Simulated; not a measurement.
The starting structures come from a database of crystals and need not be the phases stable at ambient conditions.

By PBEsol, the system below comes out a metal.

A figure of merit of an interconnect metal is its ballistic conductance per area.

Given:

```xyz
20
Lattice="5.3201 0.0000 0.0000 0.0000 6.4018 0.0000 2.6600 0.0000 4.6073" Properties=species:S:1:pos:R:3 pbc="T T T"
B      2.6600     2.4424     1.5358
B      5.3201     5.6433     3.0716
B      2.6600     0.7586     1.5358
B      5.3201     3.9595     3.0716
W      2.6600     4.8014     1.5358
W      5.3201     1.6005     3.0716
W      0.0000     4.8014     0.0000
W      0.0000     1.6005     0.0000
B      0.8963     0.0000     1.5524
B      4.4238     3.2009     1.5524
B      3.5275     0.0000     0.0000
B      1.7638     3.2009     3.0549
B      3.5563     0.0000     3.0549
B      1.7926     3.2009     0.0000
B      1.7638     0.0000     3.0549
B      3.5563     3.2009     3.0549
B      1.7926     0.0000     0.0000
B      0.8963     3.2009     1.5524
B      4.4238     0.0000     1.5524
B      3.5275     3.2009     0.0000
```

Space group of this cell: P6_3/mmc. The cell was relaxed by PBE-D3(BJ); by PBEsol its mean pressure is 1.7 GPa.

The current flows along the normal of the first two printed cell vectors, the (100) plane of the conventional cell. No spin-orbit coupling; the value is a mean over 0.1 eV about the Fermi level.

Problem. Estimate the ballistic conductance per area that PBEsol run with an electronic-structure code returns for this system.

Solution. 0.85 × 10¹⁵ S/m² for both spins.
